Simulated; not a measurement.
A bare Rh wire along [110], 19 atoms a period, relaxed period 2.657 Å, atoms relaxed at each strain.

| strain | energy (meV a period) | axial force (nN) |
|---|---|---|
| -0.015 | +75.2 | -6.22 |
| +0.015 | +67.5 | +5.25 |

Method: PBE (plane waves to 420 eV, PAW). Mesh 1×1×24. No spin polarisation, so a magnetic state wasn't tested. One-dimensional cell, images about 11 Å apart. An idealised model, cut from the bulk lattice. It keeps the symmetry and period of its start, so it need not be a minimum against all distortions. Buckling under compression is shut out by symmetry and the short period. Energies are free energies at a Fermi–Dirac width of 0.05 eV, from the unstrained cell.

Largest distance between nuclei across the axis 10.5 Å.

Q: Work out the axial stiffness dF/dε in two ways, and what it means for a modulus.

A: From the forces: (+5.25 − (-6.22))/0.030 = 382 nN. From the energies: (E₊ + E₋)/(ε² c) = 0.1427 eV/(0.015² × 2.657 Å) = 238.7 eV/Å = 382 nN. The two agree to within 1 %. A modulus needs an area, which is a convention at this size: a disc as wide as the nuclei (10.5 Å) gives 441 GPa, one 2.5 Å wider 288 GPa.
